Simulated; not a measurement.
In a (6,6) SnS2 nanotube, the lowest empty band has its minimum at the zone edge and lies 0.025 eV higher 0.0544 Å⁻¹ away along the axis.

All values below come from PBE (plane waves to 420 eV, PAW). Mesh 1×1×10. No spin polarisation. Periodic along z alone, in a cell 26 Å wide across the axis. A hypothetical model, rolled from the flat sheet. Symmetry and one short period hold its shape; lower forms weren't sought. Values not marked SOC lack spin–orbit coupling. On relaxing, bonds broke or formed, so the name tells the start alone.

Task: Estimate the electron mass along the axis.

Result: For a parabola ΔE = ħ²Δk²/2m, and ħ²/2mₑ = 3.810 eV Å². So m/mₑ = 3.810 × 0.0544²/0.025 = 0.45. The curvature over a step a third as long gives 0.45; the band is close to a parabola here.
